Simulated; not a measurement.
The starting structures come from a database of crystals and need not be the phases stable at ambient conditions.

 Where the default PAW files enter, the runs use the earlier of the program's two default sets.

By PBEsol, the system below comes out a metal.

Here is the system:

```
BiIn
1.0
    4.91082     0.00000     0.00000
    0.00000     5.22228     0.00000
    0.00000     0.00000     4.91082
In Bi
2 2
Direct
  0.50000   0.00000   0.50000
  0.00000   0.00000   0.00000
  0.00000   0.63999   0.50000
  0.50000   0.36001   0.00000
```

Space group of this cell: P4/nmm. The cell is taken as given; by PBEsol its mean pressure is -1.6 GPa.

The current runs along the normal of the first two printed vectors, the (100) plane. All runs by the program, plane waves and PAW, without spin-orbit coupling; the base is PBEsol. G/A is the ballistic (Sharvin) conductance of the perfect crystal per area, from a 20 × 18 k-mesh across the current, which doesn't resolve differences of 0.01.

```csv
run,mean pressure (GPa),"G/A, both spins (10¹⁵ S/m²)"
base,-1.6,0.25
all lengths scaled by 0.98,1.3,(withheld)
"lengths across the current scaled by 0.98, ions clamped",0.2,0.25
"lengths along the current scaled by 1.03, ions clamped",-2.7,0.25
```

### Question
Complete the blanks.

### Answer

- all lengths scaled by 0.98, G/A, both spins (10¹⁵ S/m²): 0.24, which is the base's value within rounding and the noise of the k-mesh
